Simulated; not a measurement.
# Converging shifted k-point meshes: BN (R3m, 2 atoms in the cell)

```xyz
2
Lattice="0.0000 1.7985 1.7985 1.7985 0.0000 1.7985 1.7985 1.7985 0.0000" Properties=species:S:1:pos:R:3 pbc="T T T"
B      0.0289     0.0289     0.0289
N      0.8992     0.8992     0.8992
```

Method of the run: PBE (plane waves, PAW).

Base settings: basis.ecutwfc = 30.9 Ry; kpoints.mp_grid.grid = 12 12 12; hamiltonian.xc = pbe; hamiltonian.pseudopotentials = {kind: paw} (the program's default PAW files); scf.occupations.method = fermi_dirac; scf.occupations.width = 0.0015 Ry.

In this ladder: kpoints.mp_grid.shift = 0.5 0.5 0.5.

Only quantities that move along the ladder and can be compared are tabulated.

The count of work is k-points × plane waves × bands × iterations; it is no time. 

The starting cell has typed, rounded lattice constants, without a prior relaxation at this level. Its lattice was rescaled by up to half a per cent. One atom was moved a little off its site on purpose. In the base run, with a pressure of about 10 GPa the cell is away from its equilibrium volume at this level. In the base run, forces exceed 1 eV/Å. The program's pressure includes its estimate of the finite-basis (Pulay) stress.

```csv
kpoints.mp_grid.grid,free energy less the last step's (meV/atom),pressure (GPa),largest difference of a force vector from the last step's (eV/Å),count of work / last
3 3 3,7.30,10.14,0.181,0.0017
4 4 4,1.96,9.86,0.054,0.0028
5 5 5,0.39,9.81,0.015,0.0053
6 6 6,0.20,9.77,0.004,0.0078
7 7 7,0.03,9.78,0.001,0.012
8 8 8,0.04,9.78,0.001,0.017
9 9 9,-0.02,9.78,0.000,0.024
10 10 10,0.00,9.78,0.000,0.031
11 11 11,0.00,9.78,0.000,0.041
12 12 12,0.01,9.78,0.000,0.051
13 13 13,-0.01,9.78,0.000,0.065
15 15 15,0.00,9.78,0.000,0.096
16 16 16,0.00,9.78,0.000,0.11
18 18 18,0.00,9.78,0.000,0.16
20 20 20,-0.01,9.78,0.000,0.22
22 22 22,0.00,9.78,0.000,0.28
25 25 25,0.00,9.78,0.000,0.41
28 28 28,0.00,9.78,0.000,0.57
31 31 31,0.00,9.78,0.000,0.77
34 34 34,0.00,9.78,0.000,1.0
```

Coarsest kpoints.mp_grid.grid that holds the forces within 0.01 eV/Å of the last step, with all finer ones: 6 6 6, at 0.0078 of the last step's count of work; the step before is off by 0.015 eV/Å.

Coarsest kpoints.mp_grid.grid that holds the pressure within 0.1 GPa of the last step, with all finer ones: 4 4 4, at 0.0028 of the last step's count of work; the step before is off by 0.36 GPa.

Coarsest kpoints.mp_grid.grid that holds the free energy within 0.5 meV/atom of the last step, with all finer ones: 5 5 5, at 0.0053 of the last step's count of work; the step before is off by 2.0 meV/atom.

Keys are those of the program.
